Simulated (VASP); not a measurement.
# Ca: energy against strain

Ca (fcc, Fm-3m, 40.627 Å³/atom and stress up to 0.02 GPa in the relaxed cell, cube axes along x, y and z) under a strain ε along a cube axis (axis z), the other axes held. PBEsol in VASP (plane waves, PAW), 480 eV, 14×14×14 Γ-centred mesh, Methfessel-Paxton smearing 0.10 eV. Against the start cell, which lies near the measured one, the relaxed cell differs by -6.5 % in volume; the values below rest on it.

Here s stands for strain and y for E less E0.

```
strain (%)  E less E0 (meV/atom)
----------  --------------------
-1.50                       0.75
-1.00                       0.35
-0.50                       0.10
0.00                        0.00
0.50                        0.05
1.00                        0.25
1.50                        0.60
3.00                           ?
```

The 7 complete rows are fitted with a parabola, y against s. Least squares gives y = 0.000 - 0.0500·s + 0.3000·s². Residuals (row less fit): 0.000, 0.000, 0.000, 0.000, 0.000, 0.000, 0.000; standard error 0.000 (degrees of freedom: 4). Twice the quadratic coefficient over the volume, 2 × 0.3000 meV × 10⁴ × 0.1602 / 40.627 Å³, is the elastic constant C11 = about 24 GPa.

What does the fit predict for y at s = 3.00, and how far is the calculated value from it?

y = 0.000 - 0.0500 × 3.0 + 0.3000 × 3.0² = 2.550 meV/atom. The calculation gives 2.55 meV/atom, which the fit meets to the printed digits. The row lies outside the fitted rows, so this is an extrapolation. The scatter of the fitted rows lies at the last printed digit.

In a metal these values are sensitive to mesh and smearing; energies are taken to zero smearing, stresses follow the free energy. Rows are the converged runs of the series near zero and its far end, less any whose ions stayed unrelaxed beside relaxed ones; series whose fitted rows scatter by over a few per cent of the range, as at a crossing or softening among them, aren't shown in this form. Most that stay on the fit to the last digits aren't either.
